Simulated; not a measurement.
# (GaAs)6/(InP)6 zinc blende (001) superlattice on InP +1.0%

A (001) superlattice of 6 double layers of GaAs and 6 of InP (both in the zinc blende type), in-plane lattice that of InP strained by +1 %; the cell holds Ga6As6In6P6; its two interfaces are unlike, and offsets are their mean.

Levels used, each named beside its values: PBE (plane waves to 420 eV, PAW); r2SCAN (plane waves to 500 eV, PAW). Geometries and values that name no level are of the first. No spin–orbit coupling; PBE gaps are too small against experiment. Its k-point mesh 7×7×1, Fermi–Dirac width 0.01 eV.

| Quantity | Value |
|---|---|
| period | 34.21 Å |
| in-plane lattice vector | 4.257 Å |
| strain of bulk GaAs held on this lattice, in plane and along the normal | +4.78 %, then -4.17 % |
| strain of bulk InP held on this lattice, in plane and along the normal | +1.03 %, then -1.11 % |
| PBE gap of the superlattice over the mesh and listed points off it | 0.07 eV |
| r2SCAN gap of the superlattice over the mesh and listed points off it | 0.33 eV |

```yaml
crystal:
  lattice:
    - [4.25690, 0.00000, 0.00000]
    - [0.00000, 4.25690, 0.00000]
    - [0.00000, 0.00000, 34.20554]
  atoms:
    - { symbol: Ga, position: [0.00000, 0.00000, 0.99850] }
    - { symbol: As, position: [0.50000, 0.00000, 0.03862] }
    - { symbol: Ga, position: [0.50000, 0.50000, 0.07876] }
    - { symbol: As, position: [0.00000, 0.50000, 0.11903] }
    - { symbol: Ga, position: [0.00000, 0.00000, 0.15927] }
    - { symbol: As, position: [0.50000, 0.00000, 0.19951] }
    - { symbol: Ga, position: [0.50000, 0.50000, 0.23977] }
    - { symbol: As, position: [0.00000, 0.50000, 0.28001] }
    - { symbol: Ga, position: [0.00000, 0.00000, 0.32028] }
    - { symbol: As, position: [0.50000, 0.00000, 0.36052] }
    - { symbol: Ga, position: [0.50000, 0.50000, 0.40087] }
    - { symbol: As, position: [0.00000, 0.50000, 0.44072] }
    - { symbol: In, position: [0.00000, 0.00000, 0.48734] }
    - { symbol: P, position: [0.50000, 0.00000, 0.53047] }
    - { symbol: In, position: [0.50000, 0.50000, 0.57364] }
    - { symbol: P, position: [0.00000, 0.50000, 0.61671] }
    - { symbol: In, position: [0.00000, 0.00000, 0.65981] }
    - { symbol: P, position: [0.50000, 0.00000, 0.70288] }
    - { symbol: In, position: [0.50000, 0.50000, 0.74597] }
    - { symbol: P, position: [0.00000, 0.50000, 0.78904] }
    - { symbol: In, position: [0.00000, 0.00000, 0.83213] }
    - { symbol: P, position: [0.50000, 0.00000, 0.87520] }
    - { symbol: In, position: [0.50000, 0.50000, 0.91827] }
    - { symbol: P, position: [0.00000, 0.50000, 0.96163] }
```
